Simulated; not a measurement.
## Effective masses and thermopower of SiO2 under load (space group Fd-3m)

```xyz
6
Lattice="0.0000 3.6988 3.6988 3.6988 0.0000 3.6988 3.6988 3.6988 0.0000" Properties=species:S:1:pos:R:3 pbc="T T T"
Si     1.8494     1.8494     1.8494
Si     0.0000     0.0000     0.0000
O      2.7741     2.7741     0.9247
O      2.7741     0.9247     2.7741
O      0.9247     0.9247     0.9247
O      0.9247     2.7741     2.7741
```

These are PBEsol with spin-orbit coupling, rigid bands (plane waves, PAW) values and carry that method's errors. Condition of this run: hydrostatic pressure 2 GPa (the target of the relaxation). Cell: cell and atoms relaxed with PBEsol, then loaded as said.

```
Quantity                                                                                                                                                       Value
---------------------------------------------------------------------------------------------------------------------------------------  ---------------------------
band gap                                                                                                                                                     5.54 eV
electron conductivity mass (300 K, dilute)                                                                                                                   0.61 mₑ
hole conductivity mass (300 K, dilute)                                                                                                                       1.79 mₑ
effective density of states N_c (300 K)                                                                                                                  1.2e19 cm⁻³
effective density of states N_v (300 K)                                                                                                                  9.7e20 cm⁻³
density-of-states mass, electrons                                                                                                                            0.60 mₑ
density-of-states mass, holes                                                                                                                                11.4 mₑ
Seebeck coefficient, n-type 1e19 cm⁻³, 300 K                                                                                                               -235 μV/K
best n-type power factor at 300 K for τ = 10 fs (best axis; densities from 1e16 to 1e21 cm⁻³ tried, whether or not they can be reached)  3.2 μW/(cm·K²) at 3e19 cm⁻³
Seebeck coefficient, p-type 1e19 cm⁻³, 300 K                                                                                                                561 μV/K
```

Rigid bands; masses and Seebeck coefficients take one relaxation time τ for all states and one kind of carrier; polarons and phonon drag are left out.

SiO2 under load (space group Fd-3m) is not the form stable at room temperature and pressure; it is a metastable, high-pressure, high- or low-temperature or hypothetical form.
